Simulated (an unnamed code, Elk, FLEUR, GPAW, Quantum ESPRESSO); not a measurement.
# Fe3PdN (Pm-3m, 5 atoms in the cell) computed with different codes at matched settings

Self-consistent single point, at a second geometry (lattice scaled by 0.98). First geometry:

```yaml
crystal:
  lattice:
    - [3.85023, 0.00000, 0.00000]
    - [0.00000, 3.85023, 0.00000]
    - [0.00000, 0.00000, 3.85023]
  atoms:
    - { symbol: Fe, position: [0.50000, 0.00000, 0.50000], spin: 4.0 }
    - { symbol: Fe, position: [0.00000, 0.50000, 0.50000], spin: 4.0 }
    - { symbol: Fe, position: [0.50000, 0.50000, 0.00000], spin: 4.0 }
    - { symbol: Pd, position: [0.00000, 0.00000, 0.00000] }
    - { symbol: N, position: [0.50000, 0.50000, 0.50000] }
```
(The spins are starting values, not results.)

Shared settings, as the unnamed code writes them: kpoints.mp_grid.grid = 6 6 6; scf.occupations.method = fermi_dirac; scf.occupations.width = 0.05 eV. Potentials and cutoffs stand in the table.

```csv
code,model,ΔF from the first geometry (meV/atom),size of the net moment (μB/atom),cutoff
Elk,"PBEsol, all-electron FP-LAPW, Elk's shipped species files, APW+lo basis with extra local orbitals",-9.2,1.54,rgkmax 8
Quantum ESPRESSO,"PBEsol, PseudoDojo standard norm-conserving (PBESOL) pseudopotentials",-8.4,1.60,90 Ry
FLEUR,"PBEsol, all-electron FLAPW (FLEUR), scalar-relativistic valence",-7.9,1.55,Kmax 4.7 1/bohr
unnamed code,"PBEsol, PAW files made with PBE",-12.2,1.56,420 eV
GPAW,"PBEsol, GPAW PAW datasets PBEsol (made by gpaw-setup)",2.5,1.56,950 eV
```

On the unnamed code's run: the magnetic order is the one reached from the typed start; others were not searched systematically.

The spread over the programs that give each value: ΔF from the first geometry within 14.7 meV/atom; size of the net moment within 0.06 μB/atom.

Elk and FLEUR treat all electrons, but the usual bases taken here (sphere radii, linearisation, local orbitals, empty states) were not tested for convergence, so the values are no reference for the others. 

The starting cell comes from a database of computed structures (which also holds hypothetical and non-ambient phases and stackings), without a prior relaxation at this level. For this run, on top of that: lattice scaled by 0.98.

Keys are those of the unnamed code.
